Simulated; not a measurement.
# A computed series for hypothetical rock salt ZnS: pressure series

Consider ZnS in the rock salt structure (space group Fm-3m, No. 225; a hypothetical phase, not in the database extracts checked).

```
CELL_PARAMETERS angstrom
      0.00000     2.50907     2.50907
      2.50907     0.00000     2.50907
      2.50907     2.50907     0.00000
ATOMIC_POSITIONS crystal
  Zn 0.00000 0.00000 0.00000
  S  0.50000 0.50000 0.50000
```

Cell and atoms are relaxed at each pressure.

Computed with PBEsol (PAW; 420 eV plane waves; no SOC).

Two rows of this table had their results exchanged by mistake.

```csv
pressure,volume per atom (Å³),shortest distance (Å),band gap
pressure −2 GPa,16.13,2.527,zero
pressure −1 GPa,15.96,2.518,zero
pressure 0.3 GPa,15.75,2.507,zero
pressure 0.7 GPa,15.69,2.503,zero
pressure 1.5 GPa,14.79,2.455,zero
pressure 3 GPa,15.35,2.485,zero
pressure 5 GPa,15.09,2.471,zero
pressure 7.5 GPa,15.57,2.497,zero
pressure 10 GPa,14.53,2.440,zero
```

Q: Which two?

A: The rows for pressure 1.5 GPa and pressure 7.5 GPa: the volume has to fall steadily with pressure, so 15.57 Å³ belongs to pressure 1.5 GPa and 14.79 Å³ to pressure 7.5 GPa.

Load acts through the strain it causes; cell and atoms are relaxed under it. No phonon test of stability was made. No other phases were tried under pressure. The base started in Pnma and relaxed to Fm-3m at this level. The final runs are not spin-polarised. A zero or small gap of ZnS can be the functional's error rather than a property of the material.
